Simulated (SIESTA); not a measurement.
# Several settings converged on the (110) slab of CdS (cut from a parent of space group no. 216; 8 atoms in the cell)

```
CELL_PARAMETERS angstrom
      5.79090     0.00000     0.00000
      0.00000     4.09478     0.00000
      0.00000     0.00000    20.14209
ATOMIC_POSITIONS crystal
  Cd 0.00000 0.25000 0.44918
  Cd 0.50000 0.75000 0.34753
  Cd 0.00000 0.25000 0.65247
  Cd 0.50000 0.75000 0.55083
  S  0.25000 0.25000 0.34753
  S  0.75000 0.75000 0.44918
  S  0.25000 0.25000 0.55083
  S  0.75000 0.75000 0.65247
```

Base method: GGA PBE, numerical atomic orbitals DZP, PseudoDojo PBE standard norm-conserving potentials (rewritten from UPF to PSML) (SIESTA).

Base settings: XC.functional = GGA; XC.authors = PBE; potentials = PseudoDojo PBE standard; PAO.BasisSize = DZP; PAO.EnergyShift = 0.01 Ry; MeshCutoff = 300 Ry; kgrid.MonkhorstPack = 4 6 1; OccupationFunction = FD; ElectronicTemperature = 0.02 eV; MaxSCFIterations = 150.

**The k-point mesh**

Only quantities that move along the ladder and can be compared are tabulated.

| kgrid.MonkhorstPack | free energy less the last step's (meV/atom) | largest difference of a force vector from the last step's (eV/Å) |
|---|---|---|
| 1 2 1 | 102.94 | 0.260 |
| 2 2 1 | 82.44 | 0.167 |
| 2 3 1 | 15.37 | 0.031 |
| 3 3 1 | 14.38 | 0.029 |
| 3 4 1 | 3.27 | 0.008 |
| 4 5 1 | 0.82 | 0.002 |
| 4 6 1 | 0.26 | 0.001 |
| 5 7 1 | 0.08 | 0.000 |
| 6 8 1 | 0.03 | 0.000 |
| 7 9 1 | 0.01 | 0.000 |
| 8 11 1 | 0.00 | 0.000 |
| 9 13 1 | 0.00 | 0.000 |
| 11 15 1 | 0.00 | 0.000 |

Coarsest kgrid.MonkhorstPack that holds the free energy within 0.5 meV/atom of the last step, with all finer ones: 4 6 1; the step before is off by 0.82 meV/atom.

Coarsest kgrid.MonkhorstPack that holds the forces within 0.01 eV/Å of the last step, with all finer ones: 3 4 1; the step before is off by 0.029 eV/Å.

Two neighbours can agree and both be off: 2 3 1 and 3 3 1 differ by 0.99 meV/atom in the free energy, yet lie about 14 meV/atom from the last step.

**The depth of the slab**

On the (110) slab of CdS (cut from a parent of space group no. 216; 4 atoms in the cell), and deeper slabs.

Surface energy = (E_slab − N e_bulk)/2A, with e_bulk from the bulk crystal on its finest mesh (3430 k-points); errors per atom of slab and bulk, whose meshes differ, grow with N.

The mesh stays at the base's, so the ladder's end is converged at best in this setting alone.

Only quantities that move along the ladder and can be compared are tabulated; forces are left out, as grid noise moves with the cell.

| atoms | unrelaxed surface energy (J/m²) | gap on the mesh (eV) |
|---|---|---|
| 4 | 0.837 | 1.703 |
| 8 | 0.912 | 1.386 |
| 12 | 0.921 | 1.356 |
| 16 | 0.924 | 1.339 |
| 20 | 0.927 | 1.332 |
| 24 | 0.929 | 1.333 |
| 28 | 0.931 | 1.336 |

Smallest size that holds the gap on the mesh within 0.1 eV of the last step, with all finer ones: 8; the step before is off by 0.37 eV.

Smallest size that holds the unrelaxed surface energy within 0.05 J/m² of the last step, with all finer ones: 8; the step before is off by 0.094 J/m².

On the base run: the starting cell has typed, rounded lattice constants, without a prior relaxation at this level. The slab is cut from that crystal, and its faces are unrelaxed. Its lattice was rescaled by up to half a per cent. Spin polarisation is off, though cut faces can carry moments; a gap of a slab can lie between surface states. Values carry the incompleteness of an atom-centred basis. In the base run, forces exceed 1 eV/Å.
